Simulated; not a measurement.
We consider zinc-blende KCl (model structure), described by PBE-D4 (plane waves, PAW).

Settings: plane-wave cutoff 500 eV, 8×8×8 k mesh, gaussian smearing 0.02 eV, scalar-relativistic PAW data made under PBE. The run warned that an interatomic distance lies near a switch of the D4 dispersion term, which can shift the relaxed cell.

Cell (relaxed at this level):

```xyz
2
Lattice="0.0000 3.4948 3.4948 3.4948 0.0000 3.4948 3.4948 3.4948 0.0000" Properties=species:S:1:pos:R:3 pbc="T T T"
K      0.0000     0.0000     0.0000
Cl     1.7474     1.7474     1.7474
```

Task: Estimate the band gap that the calculation returns.

Result: 
- band gap = 4.80 eV (on the SCF k mesh)

Note: the relaxation could raise the start's symmetry but not lower it, so the cell can be a saddle point.

A model structure was made by putting elements into a prototype or built by hand; it is no filed structure, need not be a known phase, and can be a saddle point held by its symmetry.
